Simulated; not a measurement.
Data:

```
CELL_PARAMETERS angstrom
      3.80896     0.00000     0.00000
     -1.90448     3.32996     0.00000
      0.00000     0.00000     6.30566
ATOMIC_POSITIONS crystal
  Zn 0.66662 0.33325 0.99941
  Zn 0.33338 0.66675 0.49941
  S  0.66546 0.33092 0.62579
  S  0.33454 0.66908 0.12579
```

No spin polarisation.

Method: Kohn–Sham DFT with the PBE functional, run with PAW and 420 eV plane waves, without spin-orbit coupling. Γ-centred 10×10×5 mesh, Fermi–Dirac width 0.05 eV.

**Question.** What is the computed space group?

**Answer.** Cmc2_1 (No. 36).

**Question.** Predict the valence-band top at Γ (three highest levels, from the VBM).

**Answer.** 0.00, -0.04, -0.12 eV.

The levels and masses belong to the bands next to the band gap. The cells carry an imposed strain or load. Whether these cells are dynamically stable was not tested. The cell was made from ZnS in the wurtzite structure (space group P6_3mc, No. 186) by this change: uniaxial strain ε_xx = −0.94 %.
